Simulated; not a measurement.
Base system: PbTe in the rock salt structure (space group Fm-3m, No. 225; a = 6.569 Å). Axes: x, y, z lie along the cube axes.

Method: PBE/PAW, spin-orbit coupling left out, earlier PAW set.

Free-standing slabs (2 atom(s) a layer) normal to the z axis with 15 Å of vacuum; in-plane cell held at bulk.

One change was made to it. Results:

The gap character comes out as indirect, k = (0, 0.429, 0) in the run's primitive reciprocal basis → X; the excess energy per area of both faces (slab less bulk energy over the cell's area: twice a surface energy) comes out as 0.30 J/m²; the band gap rises by 0.26 eV to 1.09 eV.

Q: Which of these changes matches the shifts?
A. 6 layers
B. 4 layers
C. 3 layers

A: A, 6 layers. For comparison, the band gap in the other runs: 3 layers gives 0.90 eV; 4 layers gives 1.19 eV.

The excess energy carries the mismatch between the slab's and the bulk's meshes. Spin-orbit coupling, missing from the scalar runs, can matter with Pb and Te. No phonon test of stability was made. Labels are those of the standard path for the cell's own space group.
